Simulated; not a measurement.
LaSb (Fm-3m), PBEsol, DFPT electron-phonon coupling, linearised Boltzmann equation: phonon-limited resistivity 41.2 μΩ·cm at 300 K, 55.1 μΩ·cm at 400 K.

Problem. What is the classical skin depth at 1 GHz (nonmagnetic, μ₀ = 1.257×10⁻⁶ H/m)?

Solution. δ = √(ρ/(π f μ₀)) = 10200 nm.

Problem. What temperature coefficient of resistance follows, and how does it compare with 1/T?

Solution. (ρ₄₀₀ − ρ₃₀₀)/(100 K × ρ₃₀₀) = 3.37×10⁻³ K⁻¹, against 1/T = 3.33×10⁻³ K⁻¹ for a resistivity proportional to T. Impurities would add a constant and lower it.

Problem. Estimate the electronic thermal conductivity at 300 K by the Wiedemann-Franz law (L₀ = 2.44×10⁻⁸ W·Ω/K²).

Solution. L₀T/ρ = 2.44×10⁻⁸ × 300/(41.2×10⁻⁸) = 17.8 W/(m·K). Inelastic scattering puts the true Lorenz number somewhat under L₀ near and below the Debye temperature.

A metal at this level (no band gap). Only scattering by harmonic phonons is included (no impurities, grain boundaries, electron-electron scattering or thermal expansion). Spin-orbit coupling is left out. Few carriers conduct, so the values hang on small band overlaps. The run warned that the eigensolver left some states short of its tolerance. Halving the electron mesh (24x24x24) moves the resistivity by up to 11 % at 300 K. Smearing 0.20 eV; phonons on a 4x4x4 q mesh, which this run doesn't test.

Formula and space group known from diffraction (Crystallography Open Database), not checked to be the room-temperature form: LaSb (Fm-3m).
